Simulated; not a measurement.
# ZrSe2 under a change: x(O) = 0.5, 3 atoms, P3m1

Take ZrSe2 in the CdI2 type structure (space group P-3m1, No. 164; a = 3.735 Å, c = 6.032 Å) as the base.

The other end (x = 1) is ZrO$_{2}$ in a hypothetical CdI2 type structure (real ZrO$_{2}$ is monoclinic at room temperature; space group P-3m1, No. 164): 14.14 Å³/atom, gap 3.97 eV.

Perturbation: a fraction x = 0.5 of the Se sites is given to O, ordered in a cell of 3 atoms (starting symmetry P3m1) and fully relaxed.

Calculations: Kohn–Sham DFT with the PBE-D3(BJ) functional, run with PAW and 420 eV plane waves, spin-orbit coupling left out. Γ-centred 11×11×7 mesh, Fermi–Dirac width 0.05 eV, for the changed cell.

- Volume per atom = 17.78 Å³ (base 24.29 Å³)
- Density = 5.80 g/cm³ (base 5.68 g/cm³)
- Shortest interatomic distance = 2.124 Å (base 2.684 Å)
- Band gap = 0.54 eV (base under 0.05 eV)
- Gap character (in this cell's own zone, which can be folded) = indirect, Γ → K
- Electron mass (principal values) = about 0.8, 1.0, 1.0 mₑ (the two in-plane masses at K are equal by symmetry)
- Valence-band top at Γ (three highest levels, from the VBM) = 0.00, 0.00, -1.39 eV (base 0.00, -0.11, -0.11 eV)
- Mixing energy against the two CdI2 type ends = +0.05 eV/atom (to 0.01 eV only: unlike meshes or grids; no measure of stability against real ZrO$_{2}$)
- Deviation of the volume from the linear (Vegard-type) interpolation = -7.5 %
- Mean first-shell distances = Se–Zr 2.700 Å (end compound 2.684 Å), O–Zr 2.124 Å (end compound 2.117 Å)

Final structure:

```
ZrSeO
1.0
    3.51036     0.00000     0.00000
   -1.75518     3.04006     0.00000
    0.00000     0.00000     4.99772
Zr Se O
1 1 1
Direct
  0.00000   0.00000   0.07671
  0.66667   0.33333   0.71968
  0.33333   0.66667   0.20362
```

Cost of the whole job for the changed cell (relaxation, final SCF and bands): about 100 core-seconds (a rough figure).

Each x is one ordered arrangement in a small cell, which overstates ordering effects compared with a random alloy. Masses are band curvatures over ±0.01 Å⁻¹ around the edge. No symmetry-breaking start was tried, so stability is untested. Whether a small gap is open or closed can change with the level of theory. Labels are those of the standard path for the cell's own space group.
